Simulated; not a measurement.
Adsorption energy and surface dipole of Br on the 1x1 (100) surface of monoclinic HfO2 (cut with top plane 2 O), one in a 1x1 cell, started at the site 'hollow O-O-O', worked from the runs' numbers; total energies count from the potentials' own zero.

Host crystal: monoclinic HfO2, with a band gap (PBE, scalar-relativistic without spin-orbit coupling).

Method: r2SCAN, at the PBE geometry (plane waves to 500 eV, PAW).

Slab: 25 atoms, 9.3 Å thick at the start under the adsorbate (thin: gaps and levels are the slab's own); k 4x4x1, smearing 0.01 eV, dipole-corrected; single point; no symmetry held, on the structure that PBE left; spin-polarised, ending with about 1.0 μB a cell; orders that need a larger cell were not tried, no spin-orbit, no U, no dispersion correction. The program's check for a lower electronic state was not made. At the end its nearest host atoms are an O at 2.46 Å and a Hf at 2.78 Å. In PBE it is, or lies within 0.03 eV of, the lowest of the starts that converged; the order may differ at this level.

```
quantity                                                             value
----------------------------------------------------------  --------------
slab with the adsorbate                                     -137797.641 eV
clean slab, same cell and mesh                              -135004.801 eV
reference, ½ Br2(g)                                           -2792.677 eV
area of the cell                                                  27.90 Å²
change of the step from the bottom to the top vacuum level        0.003 eV
```

Q: What is the adsorption energy against this reference?

A: E(slab + adsorbate) − E(slab) − E(reference) = -0.16 eV, so in this state the adsorbate is more stable than in the reference, at a coverage of 3.58 a nm².
